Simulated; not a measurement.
## By hand: formation energy of CoSi (P2₁3) from the elements

This concerns the formation energy of CoSi (P2₁3) from the elements. Reaction: Co (hcp) + Si (diamond) → CoSi (P2₁3). A negative value means that the right-hand side lies lower. The value is per atom of the solid.

CoSi (P2₁3), 8 atoms in the cell; spin state with PBE: no moments. Conventional cell: a = b = c = 4.431 Å, α = β = γ = 90.00°.

Co (hcp, P6₃/mmc), 2 atoms in the cell; spin state with PBE: parallel moments, net moment 3.2 μB a cell.

Setting: static, neutral cells (PAW) whose structures rest at the PBE level. The program runs with its PAW set soft_1. Other levels take these structures. The lattices are those relaxed with PBE, so at other levels the solids can be strained, which adds to the spread. A dispersion term (D3(BJ), or D4 for r2SCAN) was computed beside these levels and is taken off wherever the name lacks it. Spin states are those reached from the starting moments, not proven ground states.

Total energies of the cells in eV, at zero smearing width. They compare only within one column; the weights balance every element.

| cell | atoms | weight | PBE | RPBE |
|---|---|---|---|---|
| CoSi (P2₁3) | 8 | +1 | -23052.70594 | -23084.16349 |
| Co (hcp) | 2 | −2 | -10252.31499 | -10262.07998 |
| Si (diamond) | 2 | −2 | -1271.62301 | -1277.80685 |

PBE: (-23052.70594) − 2 × (-10252.31499) − 2 × (-1271.62301) = -4.830 eV; dividing by 8 atoms gives -0.60 eV/atom.

RPBE: (-23084.16349) − 2 × (-10262.07998) − 2 × (-1277.80685) = -4.390 eV; dividing by 8 atoms gives -0.55 eV/atom.

What follows from the PBE value: A formula unit of CoSi has 2 atoms, so it forms with -0.6037 × 2 = -1.207 eV, or -116.5 kJ/mol at 96.485 kJ/mol per eV.
